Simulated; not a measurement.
## AlN, pressure series

The parent structure is AlN in the rock salt structure (space group Fm-3m, No. 225; a = 4.071 Å; a model cell, its experimental status unchecked).

Cell and atoms are relaxed at each pressure.

Computed with Kohn–Sham DFT with the PBE functional, run with PAW and 420 eV plane waves, scalar-relativistic without spin-orbit coupling.

| pressure (GPa) | band gap (eV) |
|---|---|
| -2 | 4.36 |
| -1 | 4.40 |
| 0 | 4.44 |
| 0.3 | 4.45 |
| 0.7 | ? |
| 1.5 | 4.49 |
| 3 | 4.55 |
| 5 | 4.62 |
| 7.5 | 4.71 |

### Question
Fit E_g = E₀ + αP + βP² to the rows shown and predict the withheld row.

### Answer
Least squares on the printed values gives E₀ = 4.44 eV, α = 37.6 meV/GPa, β = -0.18 meV/GPa² (largest residual 0.00 eV); this predicts 4.46 eV, and the run gives 4.46 eV, in agreement.

Load acts through the strain it causes; cell and atoms are relaxed under it. Whether these cells are dynamically stable was not tested. No other phases were tried under pressure. The base started in Pnma and relaxed to Fm-3m at this level. This is not the structure that AlN has at room temperature and ambient pressure.
